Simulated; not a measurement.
Strongest site found for several adsorbates on monolayer 1H MoS2 basal plane.

Host crystal: monolayer 1H MoS2, with a band gap (PBE, scalar-relativistic without spin-orbit coupling).

Method: PBE (plane waves to 420 eV, PAW).

Counted are starts at which the adsorbate stayed whole and on top. Thin slabs; no dispersion, zero-point or thermal terms; negative values mean more stable than the reference. For the metals that is the bulk metal, so a positive value means less stable than in the bulk, not that a free atom wouldn't bind.

| adsorbate, area an adsorbate | reference | bonded to | E_ads (eV) | shortest bond to the host (Å) |
|---|---|---|---|---|
| Co, 79 Å² | an atom of hcp Co, ferromagnetic | Mo + 3 S | ___ | 2.10 |
| Ni, 79 Å² | an atom of fcc Ni, ferromagnetic | Mo + 3 S | 1.43 | 2.12 |
| Pt, 79 Å² | an atom of fcc Pt | Mo + 3 S | 2.70 | 2.30 |
| CO, 79 Å² | CO(g) | none within bonding distance | ___ | no bond |
| H2O, 79 Å² | H2O(g) | none within bonding distance | ___ | no bond |

**Question.** Complete the blanks.

**Answer.** 
- Co, 79 Å², E_ads (eV): 2.34
- CO, 79 Å², E_ads (eV): -0.01
- H2O, 79 Å², E_ads (eV): -0.04
